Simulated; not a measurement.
Worked calculations on one periodic cell of amorphous B₆₀O₉₀: B60O90, 150 atoms, volume 1963.8 Å³, made by a melt-quench on the CHGNet potential and relaxed with DFT. O atoms were pushed apart under 1.9 Å during the dynamics, to hinder bonds among them. It is a model cell: composition and starting density were chosen by hand, and all elements were melted together. Cycles of charging were run to anneal it. Computed with PBE, scalar-relativistic without spin-orbit coupling (plane waves to 420 eV, PAW). Sampling: a 2×2×2 Γ-centred mesh; Fermi-Dirac width 0.02 eV; no spin polarisation. Its volume was held where the quench left it, its shape was free, and it stands at a mean pressure of 1.0 GPa with stress components up to 1.1 GPa; the relaxation ran on the zone centre alone. Its density went from a set 1.77 to 1.77 g/cm³. The cell is small and was quenched far faster than a real film, so it is one sample of the glass.

**Question.** Count formal charges (B +3, O -2). What does the count lead one to expect at the Fermi level, and what does the calculation give?

**Answer.** 60 × (+3) + 90 × (-2) = 0. The charges balance, so the anion-derived valence states can be full and a gap can open. On this mesh the highest filled and lowest empty level lie 5.81 eV apart, the PBE gap of this cell, with a localised state at one edge or both.

Four energies for an added electron at PBE on the zone centre alone (charged cells in a uniform background, spin-polarised): neutral at the neutral geometry -60552.692 eV; charged at the neutral geometry -60547.045 eV; charged and relaxed -60547.758 eV; neutral at the charged geometry -60549.817 eV.

**Question.** Find the two relaxation energies and their sum, the reorganisation energy.

**Answer.** On charging: -60547.045 − (-60547.758) = 0.713 eV. On discharging: -60549.817 − (-60552.692) = 2.875 eV. The sum is 3.588 eV. The carrier's level spreads over 7 of the 150 atoms' worth, so it counts as partly localised, most on one B atom with neighbours O 1.36 Å, O 1.37 Å, O 1.38 Å (neutral geometry). The values are uncorrected: the image energy of a point charge in this cell, 2.84 × 14.40 / (2 × 12.5) = 1.6 eV before screening, is screened by electrons alone at the fixed geometry and by ions too after relaxing, and the carrier can be spread before it relaxes, so each term can be off by up to that value times 1/ε∞, some tenths of an eV. PBE's self-interaction favours spread-out carriers, so a hybrid can localise more.

The cell was scaled and its atoms relaxed again at each volume (the zone centre alone): 1787.0 Å³, 2.60 GPa; 1904.9 Å³, 1.54 GPa; 1963.8 Å³, 1.01 GPa.

**Question.** Estimate the bulk modulus over this range from B = −dP/d ln V.

**Answer.** Between the ends: −(1.01 − 2.60) / ln(1963.8/1787.0) = 17 GPa, a mean over the range at 0 K with the atoms relaxed.
